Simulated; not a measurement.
## Mg(Al,Ga)2O4: AlGa₃Mg₂O₈

A 28-atom cell of Mg(Al,Ga)2O4 started in the normal spinel structure (Mg on all tetrahedral sites, Al and Ga on the octahedral ones; real MgGa2O4 is largely inverse, so this cation order is an idealised one for a Ga-rich alloy), octahedral site fractions Al 0.250, Ga 0.750, short-range order -0.11 in the first shell of the mixed sites (0 is random, a negative value favours unlike neighbours), space group C2 at the end.

Values marked by level come from PBE (plane waves to 420 eV, PAW); HSE06 (plane waves to 420 eV, PAW). Geometries and values that name no level are of the first. Scalar-relativistic, without spin–orbit coupling; PBE gaps are too small against experiment. Its k-point mesh 4×4×3, Fermi–Dirac width 0.01 eV. HSE06 ran on meshes of its own (3×3×2); its edges and gaps are taken over the mesh and over extra points off it, mostly where PBE has its edges.

volume per atom: 10.51 Å³
Ga–O bonds: 2.020 Å on average, from 2.007 to 2.040 (36)
Mg–O bonds: 1.985 Å on average, from 1.979 to 1.991 (16)
Al–O bonds: 1.950 Å on average, from 1.943 to 1.957 (12)
PBE gap over the mesh and a search of the zone: 3.42 eV
HSE06 gap (3×3×2 mesh): 5.09 eV

```
CELL_PARAMETERS angstrom
     -0.01307    -4.19212    -4.18971
      0.01307    -4.19212     4.18971
     -8.37870     0.00000    -0.02615
ATOMIC_POSITIONS crystal
  Mg 0.99998 0.49963 0.75388
  Mg 0.49963 0.99998 0.24612
  Mg 0.50016 0.50016 0.00000
  Mg 0.00055 0.00055 0.50000
  Ga 0.75058 0.49691 0.37308
  Al 0.24930 0.00298 0.87710
  Al 0.00298 0.24930 0.12290
  Ga 0.49691 0.75058 0.62692
  Ga 0.00292 0.75035 0.12314
  Ga 0.49702 0.24977 0.62711
  Ga 0.24977 0.49702 0.37289
  Ga 0.75035 0.00292 0.87686
  O  0.77862 0.49143 0.13131
  O  0.26625 0.00076 0.64451
  O  0.26959 0.49993 0.61361
  O  0.77929 0.00848 0.11543
  O  0.49143 0.22412 0.86650
  O  0.00022 0.72690 0.36287
  O  0.00827 0.22728 0.89149
  O  0.49960 0.72766 0.38394
  O  0.22412 0.49143 0.13350
  O  0.72690 0.00022 0.63713
  O  0.72766 0.49960 0.61606
  O  0.22728 0.00827 0.10851
  O  0.49143 0.77862 0.86869
  O  0.00076 0.26625 0.35549
  O  0.00848 0.77929 0.88457
  O  0.49993 0.26959 0.38639
```
